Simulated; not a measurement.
**ZnO: band gap against strain**

ZnO (wurtzite, P6_3mc, 12.327 Å³/atom at rest, c along z) under a strain ε along a direction in the basal plane (axis x), the other axes held. PBE in a plane-wave DFT program (PAW, default set), 420 eV, 12×12×6 Γ-centred mesh, Fermi-Dirac smearing 0.05 eV; ions are relaxed within the symmetry of each cell. Gaps are the smallest over the k-mesh and a band path, without spin-orbit coupling; in all rows the valence edge lies at Γ and the conduction edge at Γ.

Here s stands for strain and Eg for gap.

```csv
strain (%),gap (eV)
0.00,0.744
0.60,0.732
1.20,0.719
1.80,0.707
3.00,?
```

The 4 complete rows are fitted with a straight line, Eg against s. Means: s 0.90000, Eg 0.7255. About the means, the sum of products is -0.037200 and the sum of squares of s is 1.8000; the slope is their ratio. Least squares gives Eg = 0.7441 - 0.02067·s. Residuals (row less fit): -0.0001, 0.0003, -0.0003, 0.0001; standard error 0.0003 (degrees of freedom: 2). Over these rows the gap moves by -2.1 ± 0.02 eV per unit strain.

Problem. What does the fit predict for Eg at s = 3.00, and how far is the calculated value from it?

Solution. Eg = 0.7441 - 0.02067 × 3.0 = 0.6821 eV. The calculation gives 0.681 eV, 0.0011 eV below the prediction (1.7 % of the range of Eg in the table). The row lies outside the fitted rows, so this is an extrapolation. The fitted rows scatter only by rounding.

Rows are the converged runs of the series near zero and its far end; series whose fitted rows scatter by over a few per cent of the range, as at a crossing or softening among them, aren't shown in this form. Most that stay on the fit to the last digits aren't either.
